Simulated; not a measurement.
zinc blende MgTe, (111) cell, strained to CdSe (MgTe held in this type, which need not be the stable form; held in plane at the lattice of CdSe): strain -4.82 and -4.82 % in plane, +3.81 % along the normal after relaxing.

```yaml
crystal:
  lattice:
    - [4.38128, 0.00000, 0.00000]
    - [-2.19064, 3.79430, 0.00000]
    - [0.00000, 0.00000, 11.70477]
  atoms:
    - { symbol: Mg, position: [0.00000, 0.00000, 0.00533] }
    - { symbol: Te, position: [0.00000, 0.00000, 0.24467] }
    - { symbol: Mg, position: [0.33333, 0.66667, 0.33866] }
    - { symbol: Te, position: [0.33333, 0.66667, 0.57800] }
    - { symbol: Mg, position: [0.66667, 0.33333, 0.67200] }
    - { symbol: Te, position: [0.66667, 0.33333, 0.91134] }
```

Methods: PBE (plane waves to 420 eV, PAW); HSE06 (plane waves to 420 eV, PAW). Geometries and values that name no level are of the first. No spin–orbit coupling; with elements this heavy it can move edges by tenths of an eV. Its k-point mesh 9×9×3, Fermi–Dirac width 0.01 eV. HSE06 ran on meshes of its own (6×6×2); its edges and gaps are taken over the mesh and over extra points off it, mostly where PBE has its edges.

All levels ran on one geometry.

```json
[
 {"level": "PBE", "mesh": "9×9×3", "gap (eV)": "2.22", "valence edge over the mean potential (eV)": "0.11", "conduction edge (eV)": "2.33"},
 {"level": "HSE06", "mesh": "6×6×2", "gap (eV)": "___", "valence edge over the mean potential (eV)": "___", "conduction edge (eV)": "___"}
]
```

Fill in the missing entries.


- HSE06, gap (eV): 3.05
- HSE06, valence edge over the mean potential (eV): -0.41
- HSE06, conduction edge (eV): 2.64
